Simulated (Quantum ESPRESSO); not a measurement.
Input and output of a self-consistent single point for the (001) slab of Hf (cut from a parent of space group no. 194; 4 atoms in the cell) (Quantum ESPRESSO).

Level of theory: PBE, SSSP 1.1.2 efficiency (PBE) pseudopotentials (plane waves; Quantum ESPRESSO).

```xyz
4
Lattice="3.2060 0.0000 0.0000 -1.6030 2.7764 0.0000 0.0000 0.0000 21.6129" Properties=species:S:1:pos:R:3 pbc="T T T"
Hf     1.6030     0.9255     7.0000
Hf     0.0000     1.8510     9.5376
Hf     1.6030     0.9255    12.0752
Hf     0.0000     1.8510    14.6129
```

Reference input (self-consistent single point, DFT, PBE, plane waves, SSSP 1.1.2 efficiency (PBE) pseudopotentials): ecutwfc = 60 Ry; occupations = smearing; smearing = fermi-dirac; degauss = 0.0073499 Ry; potentials = {Hf: Hf-sp.oncvpsp.upf}; K_POINTS = automatic 6 6 1 0 0 0; conv_thr = 1e-11 Ry; mixing_beta = 0.3. This run's input differs from it in these lines:

```diff
@@ -31,3 +31,3 @@
 K_POINTS automatic
-6 6 1  0 0 0
+26 26 1  0 0 0
```

Log, with long lists cut:

```
     Self-consistent Calculation

     iteration #  1     ecut=    60.00 Ry     beta= 0.30

     negative rho (up, down):  3.356E-07 0.000E+00

     total energy              =    -450.02104857 Ry
     estimated scf accuracy    <       2.63599206 Ry

     iteration #  2     ecut=    60.00 Ry     beta= 0.30

     total energy              =    -449.35204581 Ry
     estimated scf accuracy    <      58.13829320 Ry

     iteration #  3     ecut=    60.00 Ry     beta= 0.30

     total energy              =    -451.21958584 Ry
     estimated scf accuracy    <       1.55643218 Ry

   [... 18 blocks of this kind left out ...]

     iteration # 22     ecut=    60.00 Ry     beta= 0.30

     total energy              =    -451.17725162 Ry
     estimated scf accuracy    <          1.3E-10 Ry

     iteration # 23     ecut=    60.00 Ry     beta= 0.30
     End of self-consistent calculation

     the Fermi energy is     4.6142 ev

!    total energy              =    -451.17725162 Ry
     estimated scf accuracy    <          6.0E-12 Ry
     smearing contrib. (-TS)   =      -0.01526511 Ry
     internal energy E=F+TS    =    -451.16198651 Ry

     convergence has been achieved in  23 iterations

     Forces acting on atoms (cartesian axes, Ry/au):

     atom    1 type  1   force =     0.00000000    0.00000000    0.02321472
     atom    2 type  1   force =    -0.00000000   -0.00000000   -0.03199902
     atom    3 type  1   force =     0.00000000    0.00000000    0.03199902
     atom    4 type  1   force =     0.00000000    0.00000000   -0.02321472

     Total force =     0.055908     Total SCF correction =     0.000015

          total   stress  (Ry/bohr**3)                   (kbar)     P=      -19.62
  -0.00013040   0.00000000   0.00000000          -19.18        0.00        0.00
   0.00000000  -0.00013040   0.00000000            0.00      -19.18        0.00
   0.00000000   0.00000000  -0.00013930            0.00        0.00      -20.49

   JOB DONE.
```

The run converged in 23 iterations. Against the reference run the free energy falls by 10.1 meV/atom and the largest force goes from 0.789 to 0.823 eV/Å. The full log also holds: “c_bands:  2 eigenvalues not converged”. The full log also holds: “c_bands:  3 eigenvalues not converged”.

The starting cell has typed, rounded lattice constants, without a prior relaxation at this level. The slab is cut from that crystal, and its faces are unrelaxed. Its lattice was rescaled by up to half a per cent. Spin-orbit coupling is off.

Cost on one core of a shared machine: roughly 9 min.
